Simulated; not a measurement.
Point defects in Pb

The reference is a 12-atom supercell of Pb in the fcc (Cu type) structure (space group Fm-3m, No. 225; a = 4.9311 Å) at its relaxed geometry.

One neutral defect a cell, atoms relaxed at fixed cell.

Method: PBEsol, PAW, cutoff 420 eV, scalar-relativistic without spin-orbit coupling.

```json
[
 {"case": "perfect supercell", "pressure": "0.1 GPa", "largest displacement of a host atom from its site in the perfect cell": "–"},
 {"case": "H interstitial (started 2.47 Å from the nearest host atom), symmetric start", "pressure": "0.5 GPa", "largest displacement of a host atom from its site in the perfect cell": "0.03 Å"},
 {"case": "C on a Pb site", "pressure": "-0.6 GPa", "largest displacement of a host atom from its site in the perfect cell": "0.77 Å"},
 {"case": "Tl on a Pb site", "pressure": "0.0 GPa", "largest displacement of a host atom from its site in the perfect cell": "0.01 Å"},
 {"case": "Si on a Pb site, symmetric start", "pressure": "-1.5 GPa", "largest displacement of a host atom from its site in the perfect cell": "0.17 Å"},
 {"case": "Li interstitial (started 2.47 Å from the nearest host atom), symmetric start", "pressure": "2.5 GPa", "largest displacement of a host atom from its site in the perfect cell": "0.20 Å"}
]
```

In so small a cell the defect repeats every few ångströms: this is an ordered compound, not a dilute defect. Defects with a symmetric start kept the site's symmetry and may sit on a saddle; the others started slightly shaken. The final runs are not spin-polarised.
